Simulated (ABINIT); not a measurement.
Input and output of a relaxation of the atoms for Cs3Sb (I4mm, 4 atoms in the cell) (ABINIT).

Computed with LDA (PW92), norm-conserving pseudopotentials (PseudoDojo nc-sr-04 LDA standard) (plane waves; ABINIT).

Input as run:

```
# Cs3Sb, PseudoDojo nc-sr-04 LDA standard
pp_dirpath "./"
pseudos "Cs.upf, Sb.upf"
acell 3*1.0
rprim
        -0.0000000000    8.6921090048    8.6921090048
         8.6921090048   -0.0000000000    8.6921090048
         8.6921090048    8.6921090048   -0.0000000000
natom 4
ntypat 2
znucl 55 51
typat 1 1 1 2
xcart
         6.8994990000    6.8994990000    6.8994990000
         2.2998330000    2.2998330000    2.2998330000
         4.5996660000    4.5996660000    4.7496703076
         0.0000000000    0.0000000000    0.0000000000
      Angstrom
ecut 1143 eV
ixc 7
occopt 3
tsmear 0.02 eV
nband 28
kptopt 1
ngkpt 2 2 2
nshiftk 1
shiftk 0 0 0
nstep 60
tolvrs 1.0e-10
ionmov 3
ntime 40
tolmxf 0.00389
prtwf 0
prtden 0
prtvol 1
enunit 1
```

Log, with long lists cut:

```
--- !BeginCycle
solver: {iscf: 7, nstep: 60, nline: 4, wfoptalg: 0, }
tolerances: {tolvrs: 1.00E-10, }
...

     iter   Etot(hartree)      deltaE(h)  residm     vres2
 ETOT  1  -159.75639293146    -1.598E+02 9.127E-01 6.263E+01
 ETOT  2  -160.95843680431    -1.202E+00 1.812E-02 2.590E+03
 ETOT  3  -160.99530216313    -3.687E-02 2.154E-03 1.828E+03
 ETOT  4  -161.07575953801    -8.046E-02 1.295E-03 1.252E+01
 ETOT  5  -161.06838590316     7.374E-03 4.541E-04 1.794E+02
   [... 7 lines left out ...]
 ETOT 13  -161.07645056541    -6.215E-10 1.400E-05 5.257E-08
 ETOT 14  -161.07645056542    -1.521E-11 4.130E-06 8.473E-08
 ETOT 15  -161.07645056543    -5.826E-12 7.277E-06 3.032E-10
 ETOT 16  -161.07645056542     3.354E-12 3.478E-06 1.847E-11
 At SCF step   16       vres2   =  1.85E-11 < tolvrs=  1.00E-10 =>converged.

 Cartesian components of stress tensor (hartree/bohr^3)
  sigma(1 1)=  4.39260789E-05  sigma(3 2)=  0.00000000E+00
  sigma(2 2)=  4.39260789E-05  sigma(3 1)=  0.00000000E+00
  sigma(3 3)=  4.39225562E-05  sigma(2 1)=  0.00000000E+00

---OUTPUT-----------------------------------------------------------------------

 Cartesian coordinates (xcart) [bohr]
  1.30381635072000E+01  1.30381635072000E+01  1.30381635451456E+01
  4.34605450240000E+00  4.34605450240000E+00  4.34605454034557E+00
  8.69210900480000E+00  8.69210900480000E+00  8.97557610286271E+00
  0.00000000000000E+00  0.00000000000000E+00  0.00000000000000E+00
 Reduced coordinates (xred)
  7.50000002182760E-01  7.50000002182760E-01  7.49999997817240E-01
   [... lines left out ...]
 At Broyd/MD step   1, gradients are converged :
 Fermi (or HOMO) energy (eV) =   4.38318   Average Vxc (eV)=  -8.39624
   [... lines left out ...]
total_energy        : -1.61076450565423E+02
total_energy_eV     : -4.38311312714205E+03
band_energy         : -1.56756917906036E+01
...

-Cartesian components of stress tensor (GPa)         [Pressure= -1.2923E+00 GPa]
- sigma(1 1)=  1.29234964E+00  sigma(3 2)=  0.00000000E+00
- sigma(2 2)=  1.29234964E+00  sigma(3 1)=  0.00000000E+00
- sigma(3 3)=  1.29224600E+00  sigma(2 1)=  0.00000000E+00

 Calculation completed.
```

The run converged. 

Summary of the result:
- Free energy E − TS: -4383.11 eV
- Top of the valence band (on the code's own zero): 4.15 eV
- Gap on the k-point mesh: 0.44 eV
- Pressure: -1.29 GPa
- Largest force (vector length): 0.093 eV/Å
- Relaxation steps: 1

The starting cell comes from a database of computed structures (which also holds hypothetical and non-ambient phases and stackings), without a prior relaxation at this level. Its lattice was rescaled by up to half a per cent. For this run, on top of that: one atom moved by 0.15 angstrom, which lowers the symmetry from cubic Fm-3m to I4mm. Spin-orbit coupling is off. The force threshold (tolmxf) is so loose that the forces at the start already met it: the run stopped at once, no atom was moved, and the final geometry is the displaced start, not a relaxed structure. The cell was held fixed.

Cost on one core of a shared machine: roughly 2 min.
